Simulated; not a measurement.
Worked calculations on one periodic cell of amorphous Hf18O38Ti: Hf18O38Ti, 57 atoms, volume 737.5 Å³, made by a melt-quench on the CHGNet potential and relaxed with DFT. O atoms were pushed apart under 1.9 Å during the dynamics, to hinder bonds among them. It is a model cell: composition and starting density were chosen by hand, and all elements were melted together. Cycles of charging were run to anneal it. Calculation: PBE, scalar-relativistic without spin-orbit coupling (plane waves to 420 eV, PAW). Sampling: a 2×2×2 Γ-centred mesh; Fermi-Dirac width 0.02 eV; no spin polarisation. Its volume was held where the quench left it, its shape was free, and it stands at a mean pressure of 2.1 GPa with stress components up to 2.3 GPa; the relaxation ran on the zone centre alone. Its density went from a set 8.71 to 8.71 g/cm³. The cell is small and was quenched far faster than a real film, so it is one sample of the glass.

Q: Count formal charges (Hf +4, O -2, Ti +4). What does the count lead one to expect at the Fermi level, and what does the calculation give?

A: 18 × (+4) + 38 × (-2) + 1 × (+4) = 0. The charges balance, so the anion-derived valence states can be full and a gap can open. On this mesh the highest filled and lowest empty level lie 3.00 eV apart; localised defect or tail levels set that (at the zone centre the more localised edge state sits most on one Ti atom with neighbours O 1.79 Å, O 1.86 Å, O 1.94 Å, O 1.97 Å, O 2.07 Å), and the nearest spread-out levels lie 4.0 eV apart.

Four energies for an added electron at PBE on the zone centre alone (charged cells in a uniform background, spin-polarised): neutral at the neutral geometry -307138.269 eV; charged at the neutral geometry -307123.019 eV; charged and relaxed -307123.491 eV; neutral at the charged geometry -307137.568 eV.

Q: Find the two relaxation energies and their sum, the reorganisation energy.

A: On charging: -307123.019 − (-307123.491) = 0.472 eV. On discharging: -307137.568 − (-307138.269) = 0.701 eV. The sum is 1.173 eV. The carrier's level spreads over 3 of the 57 atoms' worth, so it counts as localised, most on one Ti atom with neighbours O 1.79 Å, O 1.86 Å, O 1.94 Å, O 1.97 Å, O 2.07 Å (neutral geometry). The values are uncorrected: the image energy of a point charge in this cell, 2.84 × 14.40 / (2 × 9.0) = 2.3 eV before screening, is screened by electrons alone at the fixed geometry and by ions too after relaxing, and the carrier can be spread before it relaxes, so each term can be off by up to that value times 1/ε∞, some tenths of an eV. PBE's self-interaction favours spread-out carriers, so a hybrid can localise more.

Four energies for a hole at PBE on the zone centre alone (charged cells in a uniform background, spin-polarised): neutral at the neutral geometry -307138.269 eV; charged at the neutral geometry -307149.939 eV; charged and relaxed -307150.230 eV; neutral at the charged geometry -307137.704 eV.

Q: Find the two relaxation energies and their sum, the reorganisation energy.

A: On charging: -307149.939 − (-307150.230) = 0.291 eV. On discharging: -307137.704 − (-307138.269) = 0.565 eV. The sum is 0.856 eV. The carrier's level spreads over 4 of the 57 atoms' worth, so it counts as localised, most on one O atom with neighbours Hf 2.05 Å, Hf 2.13 Å, Hf 2.25 Å, Hf 2.64 Å (neutral geometry). The values are uncorrected: the image energy of a point charge in this cell, 2.84 × 14.40 / (2 × 9.0) = 2.3 eV before screening, is screened by electrons alone at the fixed geometry and by ions too after relaxing, and the carrier can be spread before it relaxes, so each term can be off by up to that value times 1/ε∞, some tenths of an eV. PBE's self-interaction favours spread-out carriers, so a hybrid can localise more.
